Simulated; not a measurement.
A run: SnS2 with a change (one layer a cell, next layer shifted by a/√3 the other way, start R-3m); PBE-D3(BJ), no SOC, earlier PAW set.

Input:

Input:
```yaml
crystal:
  lattice:
    - [1.8282998938, 1.0555694358, 6.5801307945]
    - [-1.8282998938, 1.0555694358, 6.5801307945]
    - [0, -2.1111388717, 6.5801307945]
  atoms:
    - { symbol: S, position: [0.5913997502, 0.5913997502, 0.5913997502] }
    - { symbol: Sn, position: [0, 0, 0] }
    - { symbol: S, position: [0.4086002498, 0.4086002498, 0.4086002498] }
basis: { ecutwfc: 420, ecutrho_ratio: 4, xc_grid: 2, fft_grid_basis: typed }
kpoints: { mp_grid: { grid: [11, 11, 11] } }
hamiltonian:
  xc: pbe
  dispersion: d3bj
  pseudopotentials: { paw: { folder: ./paw }, kind: paw }
scf: { occupations: { method: fermi_dirac, width: 0.05 }, convergence: { dr2_threshold: 0.0000000003 } }
output: { forces: true, stress: true }
checkpoint: { write: state.ck, write_every: 1000 }
```

Output (explanatory and most iteration lines left out):

```
Pseudopotential: S, paw, valence charge 6
Pseudopotential: Sn, paw, valence charge 14
Crystal: 3 atoms, lattice volume = 76.194 Å³
Basis set: ecut = 420 eV, 1467 PW (Γ), exchange–correlation on 96×96×96 points (8 copies of the dense FFT grid, shifted against one another)
Bands: 17, of which v1, the nominal top of the filled ones, is band 13 counted from 1 (12 counted from 0)
Symmetry: 12 space group operations
Space group: R-3m (ITA 166), of the structure as read, at distance tolerance 4.2e-5 Å
k-points: 146 of 1331
Functional: x = pbe(κ = 0.804, μ = 0.2195149727645171), c = pbe(β = 0.06672455060314922)
SCF iter   1: F=—  HF=-7830.610482 eV  |F-HF|=—  |Δ(HF+E_count)|=         —  Δρ=3.05e-2  dr2=8.68e-1  ethr=3.10e-3  ⟨swp⟩=7.1  Hψ=15614  notcnv=0
SCF iter   2: F=—  HF=-7830.406692 eV  |F-HF|=—  |Δ(HF+E_count)|=   2.04e-1  Δρ=1.35e-2  dr2=1.41e-1  ethr=3.10e-3  ⟨swp⟩=3.2  Hψ=5242  notcnv=0
SCF 1 converged in 9 iterations: F = -7830.387846 eV  dr2 = 1.24e-10
SCF converged after 9 iterations
Free energy (F): -7830.387846 eV
Internal energy: -7830.387846 eV  (E = F + TS)
E sigma→0 (E₀):  -7830.387846 eV
Entropy (-TS):   -0.000000 eV (-0.000 meV/atom)
Fermi energy:    5.785240 eV
  E_disp       = -0.869254  (pairwise vdW)
--- Forces (eV/Å), atoms counted from 1 ---
  atom   1  S     -0.00000000     0.00000000    -0.00083444
  atom   2  Sn     0.00000000     0.00000000    -0.00000000
  atom   3  S      0.00000000    -0.00000000     0.00083444
--- Stress (GPa, compression-positive) ---
        0.005005       0.000000       0.000000
        0.000000       0.005005      -0.000000
        0.000000      -0.000000       0.006194
  P = ⅓ Tr σ = 0.0054 GPa (0.054 kbar)
```

Stability against distortions was not tested. The cell was made from SnS2 in the CdI2 type structure (space group P-3m1, No. 164; layered, stacked along the Cartesian z axis) by this change: the layers are restacked (one layer a cell, next layer shifted by a/√3 the other way, start R-3m; a/√3 is a third of the long diagonal of a hexagonal layer's cell, and shifts in brackets are in units of the in-plane vectors) and relaxed.
